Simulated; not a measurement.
```
CELL_PARAMETERS angstrom
     -0.00209     4.41217     4.41874
      4.41217    -0.00209     4.41874
      4.41008     4.41008     0.00000
ATOMIC_POSITIONS crystal
  Ti 0.00000 0.00000 0.00000
  Nb 0.00000 0.00000 0.50000
  Ti 0.00000 0.50000 0.00000
  Nb 0.00000 0.50000 0.50000
  Nb 0.50000 0.00000 0.00000
  Ti 0.50000 0.00000 0.50000
  Ti 0.50000 0.50000 0.00000
  Nb 0.50000 0.50000 0.50000
  C  0.25194 0.25194 0.24806
  C  0.24806 0.24806 0.75194
  C  0.25000 0.75000 0.24568
  C  0.25000 0.75000 0.75331
  C  0.75000 0.25000 0.24669
  C  0.75000 0.25000 0.75432
  C  0.75194 0.75194 0.24806
  C  0.74806 0.74806 0.75194
```

The mixing enthalpy is taken against the end members in the rock salt type, relaxed in the same cell and mesh.

Calculation: PBE (plane waves to 420 eV, PAW). Spin–orbit coupling is left out; the runs are not spin-polarised. Its k-point mesh 5×5×5, Fermi–Dirac width 0.05 eV.

### Question
Give the composition and order of this alloy cell, and its volume, bond lengths and mixing enthalpy.

### Answer
A 16-atom cell of (Ti,Nb)C started in the rock salt structure, site fractions Ti 0.500, Nb 0.500, short-range order -0.17 in the first shell of the mixed sites (0 is random, a negative value favours unlike neighbours), space group Imma at the end, an ordered arrangement that its symmetry holds.
| Item | Result |
|---|---|
| volume per atom | 10.75 Å³ |
| C–Ti bonds | 2.199 Å on average, from 2.187 to 2.209 (24) |
| C–Nb bonds | 2.216 Å on average, from 2.206 to 2.227 (24) |
| mixing enthalpy per site of the mixed sublattice | -54 meV |
| departure of the mean lattice parameter from Vegard's line | under 0.15 % |
